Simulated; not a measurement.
The parent structure is an 8-atom supercell of Rh in the fcc (Cu type) structure (space group Fm-3m, No. 225; a = 3.830 Å) at its relaxed geometry.

Computed with PBE, no spin-orbit coupling, earlier PAW set.

One neutral defect a cell, atoms relaxed at fixed cell.

One change was made to it. Results:

The largest displacement of a host atom from its site in the perfect cell comes out as 0.49 Å; the pressure grows by 87.8 GPa (0.1 GPa → 87.9 GPa).

**Question.** Name the change that was made.
A) Rh interstitial (started 1.92 Å from the nearest host atom), symmetric start
B) Rh vacancy, symmetric start
C) Rh interstitial (started 1.63 Å from the nearest host atom)

**Answer.** C, Rh interstitial (started 1.63 Å from the nearest host atom). For comparison, the largest displacement of a host atom from its site in the perfect cell in the other runs: Rh interstitial (started 1.92 Å from the nearest host atom), symmetric start gives 0.24 Å; Rh vacancy, symmetric start gives 0.00 Å.

In so small a cell the defect repeats every few ångströms: this is an ordered compound, not a dilute defect. Defects with a symmetric start kept the site's symmetry and may sit on a saddle; the others started slightly shaken. The final runs are not spin-polarised. Rh lies near a magnetic instability that expansion can trigger; it was not tested.
